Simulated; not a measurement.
Where the default PAW files enter, the runs use the earlier of the program's two default sets.

Crystal: AlP (F-43m, zinc blende, 2 atoms a cell, 20.5 Å³ an atom); both levels run on this one cell.

Complex bands along the normal of (111) by the program (plane waves, PAW, no spin-orbit coupling). r2SCAN gives a gap of 1.92 eV and a slowest mid-gap decay of 0.166 1/Å.

Question: What does PBE give on the same cell, and what does that do to the current through 2 nm?

Answer: Gap 1.60 eV, κ = 0.149 1/Å. The mid-gap transmission through 2 nm changes by exp(2 × 20 × (0.166 − 0.149)) = a factor of 2.0 against r2SCAN.

The program is an electronic-structure code.
